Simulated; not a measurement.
Al2Cu, point defects

Consider a 24-atom supercell of Al₂Cu (space group I4/mcm, No. 140; a = 6.059 Å, c = 4.874 Å) at its relaxed geometry.

One neutral defect a cell, atoms relaxed at fixed cell.

Level of theory: plane-wave PAW DFT at the PBE level (unnamed code 420 eV), no SOC, earlier PAW set.

| variant | largest displacement of a host atom from its site in the perfect cell | pressure |
|---|---|---|
| perfect supercell | – | 0.0 GPa |
| B put on a Al site, symmetric start (B relaxed far off the site) | 0.12 Å | -1.5 GPa |
| Al on a Cu site (antisite) | 0.09 Å | 2.1 GPa |
| Cu on a Al site (antisite), symmetric start | 0.12 Å | -1.2 GPa |

The cell is small, so the values are those of an ordered compound at a high defect concentration; dilute-limit values will differ. The displacements are those of host atoms only: the boron atom itself moved much further, away from the centre of the Al site it was put on. Defects with a symmetric start kept the site's symmetry and may sit on a saddle; the others started slightly shaken. The final runs are not spin-polarised.
